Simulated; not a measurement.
**A computed series for hypothetical CsCl type TlAs: response to strain**

The reference is TlAs in the CsCl type structure (space group Pm-3m, No. 221; a hypothetical phase, not in the database extracts checked; relaxed with 0.1 eV smearing).

```
TlAs
1.0
    3.60164     0.00000     0.00000
    0.00000     3.60164     0.00000
    0.00000     0.00000     3.60164
Tl As
1 1
Cartesian
  0.00000   0.00000   0.00000
  1.80082   1.80082   1.80082
```

Cartesian axes are those of the cell as printed.

Strains are applied to the cell and any free atomic positions relax; under biaxial strain the out-of-plane vector relaxes too.

Level of theory: Kohn–Sham DFT with the PBEsol functional, run with PAW and 420 eV plane waves, no SOC.

Notes on the quantities. pressure: mean of the normal stresses, compression positive.

```tsv
change	volume per atom	space group	pressure
base	23.36 Å³	Pm-3m (No. 221)	0.0 GPa
biaxial strain −2.08 %, plane normal [001], relaxed out of plane	23.61 Å³	P4/mmm (No. 123)	-0.5 GPa
biaxial strain +1.11 %, plane normal [001], relaxed out of plane	23.16 Å³	P4/mmm (No. 123)	0.6 GPa
biaxial strain +2.13 %, plane normal [111], relaxed out of plane	23.80 Å³	R-3m (No. 166)	-0.9 GPa
isotropic strain −4.17 %	20.56 Å³	Pm-3m (No. 221)	10.1 GPa
isotropic strain −2.55 %	21.62 Å³	Pm-3m (No. 221)	5.4 GPa
isotropic strain −1.54 %	22.30 Å³	Pm-3m (No. 221)	3.0 GPa
isotropic strain +1.46 %	24.40 Å³	Pm-3m (No. 221)	-2.2 GPa
uniaxial strain ε_zz = +2.02 %	23.83 Å³	P4/mmm (No. 123)	-1.1 GPa
tensor shear ε_xz = +2.19 %	23.35 Å³	Cmmm (No. 65)	0.1 GPa
```

Stability was probed only by these strains. The final runs are not spin-polarised. Under biaxial strain −2.08 %, plane normal [001], relaxed out of plane and biaxial strain +1.11 %, plane normal [001], relaxed out of plane the in-plane stress has the wrong sign (tension when squeezed, compression when stretched) while the atoms keep their symmetric sites: the cell is elastically unstable to a tetragonal distortion, so the base is not a stable minimum at this level.
